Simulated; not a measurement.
Take SnSe in the GeS type structure (space group Pnma, No. 62; a = 11.230 Å, b = 4.112 Å, c = 4.237 Å) as the base.

Now apply this change: S takes the place of Se on all its sites; the structure is relaxed again.

Levels (PAW): PBEsol-D3(BJ) (420 eV, no SOC); r2SCAN (500 eV, spin-orbit coupling left out); HSE06 (420 eV, no spin-orbit coupling).

At the geometry relaxed with PBEsol-D3(BJ), these levels gave the following band gaps, in shuffled order: (a) 0.30 eV, (b) 0.38 eV, (c) 0.61 eV.

Task: Match each gap to its level.

Result: (a) PBEsol-D3(BJ); (b) r2SCAN; (c) HSE06.

Single points use the geometry relaxed with PBEsol-D3(BJ). The hybrid gap comes from the SCF mesh plus the semilocal run's edge points and a few special points and is an upper bound. No phonon test of stability was made. The D3 term's C6 switches between coordination references near this geometry, which can add small steps to energies.
